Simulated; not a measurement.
A structure of Pb-slab on MoTe2 (a run towards one local minimum of the spacing) (MoTe2 trigonal-prismatic (1H); facing atoms over hollows or bridges; layers strained to one cell) off equilibrium:

```yaml
crystal:
  lattice:
    - [3.50361, 0.00000, 0.00000]
    - [-1.75181, 3.03422, 0.00000]
    - [0.00000, 0.00000, 33.11100]
  atoms:
    - { symbol: Te, position: [0.66667, 0.33333, 0.27181] }
    - { symbol: Mo, position: [0.33333, 0.66667, 0.32648] }
    - { symbol: Te, position: [0.66667, 0.33333, 0.38114] }
    - { symbol: Pb, position: [0.33333, 0.66667, 0.46873] }
    - { symbol: Pb, position: [0.00000, 0.00000, 0.55521] }
    - { symbol: Pb, position: [0.66667, 0.33333, 0.64170] }
    - { symbol: Pb, position: [0.33333, 0.66667, 0.72819] }
```

The numbers are results of PBE+D3(BJ) (plane waves to 420 eV, PAW), not measurements. Scalar-relativistic, without spin–orbit coupling; the runs are not spin-polarised. Its k-point mesh 15×15×1, Fermi–Dirac width 0.05 eV. A dipole correction is on.

What forces act on the atoms (eV/Å, in the order given)?


```
atom     Fx     Fy      Fz
----  -----  -----  ------
Te1   0.000  0.000  -0.075
Mo2   0.000  0.000  -0.175
Te3   0.000  0.000  -0.131
Pb4   0.000  0.000   0.464
Pb5   0.000  0.000  -0.163
Pb6   0.000  0.000   0.153
Pb7   0.000  0.000  -0.073
```
